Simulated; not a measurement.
System: antifluorite Li₂Se. Method: PBE-D4 (plane waves, PAW).

Numerical settings: plane-wave cutoff 500 eV, 10×10×10 k mesh, gaussian smearing 0.02 eV, scalar-relativistic PAW data made under PBE.

Cell (relaxed at this level):

```yaml
crystal:
  lattice:
    - [0.00000, 2.96767, 2.96767]
    - [2.96767, 0.00000, 2.96767]
    - [2.96767, 2.96767, 0.00000]
  atoms:
    - { symbol: Li, position: [0.25000, 0.25000, 0.25000] }
    - { symbol: Li, position: [0.75000, 0.75000, 0.75000] }
    - { symbol: Se, position: [0.00000, 0.00000, 0.00000] }
```

Predict the band gap.


* **band gap**: 2.95 eV (on the SCF k mesh)

Spin–orbit coupling is not included.

Computed values are for the static lattice.

The result took roughly 7 core-seconds.
